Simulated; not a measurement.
A self-consistent single point of ZrNi5 (F-43m, 6 atoms in the cell) with the unnamed code.

Method of the run: LDA (PW92), PAW files made with PBE (plane waves; the unnamed code).

```
ZrNi5
1.0
    0.00000     3.24604     3.24604
    3.24604     0.00000     3.24604
    3.24604     3.24604     0.00000
Zr Ni
1 5
Cartesian
  0.00000   0.00000   0.00000
  1.62302   1.62302   1.62302
  4.04762   4.04762   4.04762
  4.04762   2.44447   2.44447
  2.44447   2.44447   4.04762
  2.44447   4.04762   2.44447
```
Moments meant for the start (each program seeds them in its own way; μB, in the order of the atoms Zr Ni Ni Ni Ni Ni): 0.0 2.0 0.0 0.0 0.0 0.0.

Reference input (self-consistent single point, DFT, PBEsol, plane waves, PAW files made with PBE): basis.ecutwfc = 30.9 Ry; kpoints.mp_grid.grid = 6 6 6; hamiltonian.xc = pbesol; hamiltonian.pseudopotentials = {kind: paw} (the program's default PAW files); magnetization.spin_polarized = true; scf.occupations.method = gaussian; scf.occupations.width = 0.02 Ry. This run's input differs from it in these lines:

Unnamed-code input:
```diff
@@ -18,3 +18,3 @@
 hamiltonian:
-  xc: pbesol
+  xc: lda
   pseudopotentials: { paw: { folder: ./paw }, kind: paw }
```

Output, abridged:

```
SCF iter   1: F=—  HF=-32947.730439 eV  |F-HF|=—  |Δ(HF+E_count)|=         —  Δρ=1.45e-1 (↑1.45e-1 ↓1.11e-1)  dr2=1.99e1  dr2_m=3.43e0  M=0.795 μB ∫|m|=0.992 μB  β_m=0.30  ethr=3.10e-3  ⟨swp⟩=5.1  Hψ=6136  notcnv=0
Mixer restart at iter 1: flushing history
all-band conjugate gradients solve this SCF's bands
preconditioner: auto → Kerker (q_TF=auto, 2.916 Å⁻¹)
spin=Collinear: Kerker preconditioning applied to the charge; magnetization (m = ρ↑ − ρ↓) channel mixes plain (no charge-response kernel on spin).
   [... lines left out ...]
SCF iter  16: F=—  HF=-32946.646550 eV  |F-HF|=—  |Δ(HF+E_count)|=  9.46e-10  Δρ=1.58e-6 (↑1.13e-6 ↓1.58e-6)  dr2=4.26e-9  dr2_m=3.66e-11  M=0.000 μB ∫|m|=0.000 μB  β_m=0.84  ethr=9.62e-11  ⟨swp⟩=2.2  Hψ=2691  notcnv=0  defer=114
SCF iter  17: F=-32946.646550 eV  HF=-32946.646550 eV  |F-HF|=5.13e-9  |Δ(HF+E_count)|=  5.82e-11  Δρ=1.57e-6 (↑1.57e-6 ↓1.48e-6)  dr2=5.62e-9  dr2_m=4.43e-12  M=0.000 μB ∫|m|=0.000 μB  ethr=4.18e-12  ⟨swp⟩=7.2  Hψ=7208  notcnv=0
SCF 1 converged in 17 iterations: F = -32946.646550 eV  dr2 = 5.62e-9
WARN: the starting moments were not kept: the SCF closed with an absolute magnetisation of 8.9e-6 μB, where they sum to 2 μB in size (1 site) …
Magnetization: 0.0000 μB (51.0000 up, 51.0000 down)
   [... lines left out ...]
Absolute magnetization: 0.0000 μB (∫|ρ↑−ρ↓|, with the PAW one-centre terms)
Free energy (F): -32946.646550 eV
Fermi energy:    18.825894 eV
   [... lines left out ...]
  atom   6  Ni    -0.14029292     0.14029292    -0.14029292
--- Stress (GPa, compression-positive) ---
        5.603906      -0.000000       0.000000
       -0.000000       5.603906      -0.000000
        0.000000      -0.000000       5.603906
  P = ⅓ Tr σ = 5.6039 GPa (56.039 kbar)
  The stress holds the Pulay correction. Without it, at fixed plane waves, as pw.x and ABINIT print it: P = 5.5228 GPa
```

The run converged in 17 iterations. Against the reference run the pressure goes from 12.82 to 5.60 GPa and the largest force goes from 0.267 to 0.243 eV/Å.

The starting cell comes from a database of computed structures (which also holds hypothetical and non-ambient phases and stackings), without a prior relaxation at this level. Its lattice was rescaled by a random factor within 2.5 % of one. The starting moments vanished: the run ended non-magnetic, which need not be the lowest state. The program warned that a starting moment was not kept. With a pressure of about 6 GPa the cell is away from its equilibrium volume at this level. The unnamed code's pressure includes its estimate of the finite-basis (Pulay) stress.
